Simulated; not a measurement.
Related cells compared by their spacing of layers.

Cell A: MoS2 (P6₃/mmc), 6 atoms in the cell; spin state with PBE: run without spin, k-point mesh 12×12×4 on the run's own vectors.
```
CELL_PARAMETERS angstrom
      3.14921     0.00000     0.00000
     -1.57461     2.72730     0.00000
      0.00000     0.00000    12.08954
ATOMIC_POSITIONS crystal
  Mo 0.66667 0.33333 0.75000
  S  0.33333 0.66667 0.87952
  S  0.33333 0.66667 0.62048
  Mo 0.33333 0.66667 0.25000
  S  0.66667 0.33333 0.37952
  S  0.66667 0.33333 0.12048
```

Cell B: Mo8HS16 (P3m1), 25 atoms in the cell; this is a structure built by hand that this text hasn't matched to a measured one; metallic (partly filled levels) with PBE; spin state with PBE: run without spin, k-point mesh 6×6×3 on the run's own vectors.
```xyz
25
Lattice="6.3018 0.0000 0.0000 -3.1509 5.4575 0.0000 0.0000 0.0000 12.1716" Properties=species:S:1:pos:R:3 pbc="T T T"
Mo     1.5833     4.5524    -0.0436
S      0.0000     0.0000    10.6086
S      0.0000     0.0000     1.5517
Mo     0.0000     0.0000     5.9855
S      1.5738     4.5470     4.4239
S      1.5761     4.5483     7.5592
Mo    -1.5833     4.5524    -0.0436
S      3.1509     0.0076    10.5506
S      3.1509    -0.0048     1.5270
Mo     3.1509     0.0049     5.9934
S     -1.5738     4.5470     4.4239
S     -1.5761     4.5483     7.5592
Mo     0.0000     1.8102    -0.0436
S      1.5820     2.7250    10.5506
S      1.5713     2.7311     1.5270
Mo     1.5797     2.7263     5.9934
S      0.0000     1.8211     4.4239
S      0.0000     1.8184     7.5592
Mo     3.1509     1.8192    -0.0400
S      4.7198     2.7250    10.5506
S      4.7305     2.7311     1.5270
Mo     4.7221     2.7263     5.9934
S      3.1509     1.8192     4.4234
S      3.1509     1.8192     7.5713
H      0.0000     0.0000     9.1988
```

Cell C: MoHS2 (P6₃mc), 8 atoms in the cell; this is a structure built by hand that this text hasn't matched to a measured one; metallic (partly filled levels) with PBE; spin state with PBE: run without spin, k-point mesh 12×12×4 on the run's own vectors.
```
CELL_PARAMETERS angstrom
      3.19133     0.00000     0.00000
     -1.59566     2.76377     0.00000
      0.00000     0.00000    12.65633
ATOMIC_POSITIONS crystal
  Mo 0.66667 0.33333 0.99920
  S  0.33333 0.66667 0.12083
  S  0.33333 0.66667 0.87259
  Mo 0.33333 0.66667 0.49920
  S  0.66667 0.33333 0.62083
  S  0.66667 0.33333 0.37259
  H  0.33333 0.66667 0.23343
  H  0.66667 0.33333 0.73343
```

Plane-wave PAW calculations with the program, its default PAW set. Each column's cells are at rest at that level. Cells are local rest points, mostly with their start's symmetry. No Hubbard U is applied. Larger cells are relaxed from a start prepared with the learned potential CHGNet, on a coarser mesh till forces fall under 0.03 eV/Å, which some starts already meet. The meshes named are those of the closing points. For stacks the gap between the facing planes of neighbouring layers, for slabs the distance of the two top planes (atoms within 0.45 Å in height make one plane), for layered crystals the repeat.

Values (Å):

```json
[
 {"system": "A", "PBE+D3(BJ)": "6.04 (repeat)", "r2SCAN+D4 (own geometry)": "6.24 (repeat)"},
 {"system": "B", "PBE+D3(BJ)": "6.09 (repeat)", "r2SCAN+D4 (own geometry)": "6.29 (repeat)"},
 {"system": "C", "PBE+D3(BJ)": "6.33 (repeat)", "r2SCAN+D4 (own geometry)": "6.35 (repeat)"}
]
```

With PBE+D3(BJ) the value is lowest for A and highest for C. With r2SCAN+D4 (own geometry) the value is lowest for A and highest for C.
